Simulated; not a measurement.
Response to strain in Mg2Ge

Take Mg₂Ge in the anti-fluorite structure (space group Fm-3m, No. 225; a = 6.364 Å) as the base.

Strains are applied to the cell and any free atomic positions relax.

The values are results of PBEsol (PAW, spin-orbit coupling left out), earlier PAW set, not measurements.

Candidates:
(a) isotropic strain −5.76 %
(b) isotropic strain −0.76 %
(c) isotropic strain −1.25 %

Notes on the quantities. energy relative to the base: free energy F.

### Question
Order them by energy relative to the base, lowest first.

### Answer
(b) isotropic strain −0.76 % (+1.9 meV/atom), (c) isotropic strain −1.25 % (+5.1 meV/atom), (a) isotropic strain −5.76 % (+126 meV/atom)

No phonon test of stability was made. All final runs are without spin polarisation.
